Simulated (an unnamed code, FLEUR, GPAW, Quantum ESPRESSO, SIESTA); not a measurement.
Code comparison for RuSi (P2_13, 8 atoms in the cell)

Self-consistent single point.

```yaml
crystal:
  lattice:
    - [4.59613, 0.00000, 0.00000]
    - [0.00000, 4.59613, 0.00000]
    - [0.00000, 0.00000, 4.59613]
  atoms:
    - { symbol: Si, position: [0.16200, 0.33800, 0.66200] }
    - { symbol: Si, position: [0.66200, 0.16200, 0.33800] }
    - { symbol: Si, position: [0.83800, 0.83800, 0.83800] }
    - { symbol: Si, position: [0.33800, 0.66200, 0.16200] }
    - { symbol: Ru, position: [0.87200, 0.62800, 0.37200] }
    - { symbol: Ru, position: [0.37200, 0.87200, 0.62800] }
    - { symbol: Ru, position: [0.12800, 0.12800, 0.12800] }
    - { symbol: Ru, position: [0.62800, 0.37200, 0.87200] }
```

Shared settings, as the unnamed code writes them: kpoints.mp_grid.grid = 1 1 1; scf.occupations.method = fermi_dirac; scf.occupations.width = 0.0037 Ry. Potentials and cutoffs stand in the table.

```tsv
code	model	pressure (GPa)	largest force (eV/Å)	cutoff
FLEUR	PBE, all-electron FLAPW (FLEUR), scalar-relativistic valence	–	0.846	Kmax 4.1 1/bohr
unnamed code	PBE, default PAW files	35.73	0.815	30.9 Ry
GPAW	PBE, GPAW PAW datasets PBE (gpaw-data 1.0.1)	37.12	0.937	550 eV
Quantum ESPRESSO	PBE, GBRV 1.5 ultrasoft (PBE) pseudopotentials	35.42	0.803	40 Ry
SIESTA	GGA PBE, numerical atomic orbitals DZP, PseudoDojo PBE standard norm-conserving potentials (rewritten from UPF to PSML)	35.54	1.003	grid 400 Ry
```

Size of the force on each atom (eV/Å): Sizes of forces hide their directions.

```json
[
 {"code": "FLEUR", "Si1": "0.676", "Si2": "0.676", "Si3": "0.676", "Si4": "0.676", "Ru5": "0.846", "Ru6": "0.846", "Ru7": "0.846", "Ru8": "0.846"},
 {"code": "unnamed code", "Si1": "0.659", "Si2": "0.659", "Si3": "0.659", "Si4": "0.659", "Ru5": "0.815", "Ru6": "0.815", "Ru7": "0.815", "Ru8": "0.815"},
 {"code": "GPAW", "Si1": "0.666", "Si2": "0.666", "Si3": "0.666", "Si4": "0.666", "Ru5": "0.937", "Ru6": "0.937", "Ru7": "0.937", "Ru8": "0.937"},
 {"code": "Quantum ESPRESSO", "Si1": "0.661", "Si2": "0.661", "Si3": "0.661", "Si4": "0.661", "Ru5": "0.803", "Ru6": "0.803", "Ru7": "0.803", "Ru8": "0.803"},
 {"code": "SIESTA", "Si1": "0.721", "Si2": "0.721", "Si3": "0.721", "Si4": "0.721", "Ru5": "1.003", "Ru6": "1.003", "Ru7": "1.003", "Ru8": "1.003"}
]
```

A dash marks a value that a program does not give, or that is left out as unsure.

On the unnamed code's run: spin polarisation is off.

The spread over the programs that give each value: pressure within 1.70 GPa; largest force within 0.200 eV/Å.

SIESTA uses small atom-centred bases, whose incompleteness enters pressures, forces and empty levels differently from a plane-wave cutoff. FLEUR treats all electrons, but the usual bases taken here (sphere radii, linearisation, local orbitals, empty states) were not tested for convergence, so the values are no reference for the others. The unnamed code's pressure is given at a fixed set of plane waves, as the other plane-wave codes print theirs; with its correction for the finite basis it is 35.83 GPa. In the pressure, GPAW (by 1.39) lies more than 1 GPa from the median of the plane-wave programs. In the force vectors, GPAW (by 0.123) and SIESTA (by 0.188) lie more than 0.08 eV/Å from the median of the plane-wave programs.

On the base mesh (7 7 7) the same programs gave: the unnamed code pressure 27.11 GPa; Quantum ESPRESSO pressure 26.78 GPa; GPAW pressure 28.31 GPa; SIESTA pressure 27.83 GPa.

The values differ from the base mesh's, so the mesh still matters here: the table compares the programs at equal settings.

The starting cell has typed, rounded lattice constants, without a prior relaxation at this level. Its lattice was rescaled by a random factor within 2.5 % of one.

Left out of this page: CP2K (on another mesh).

Keys are those of the unnamed code.
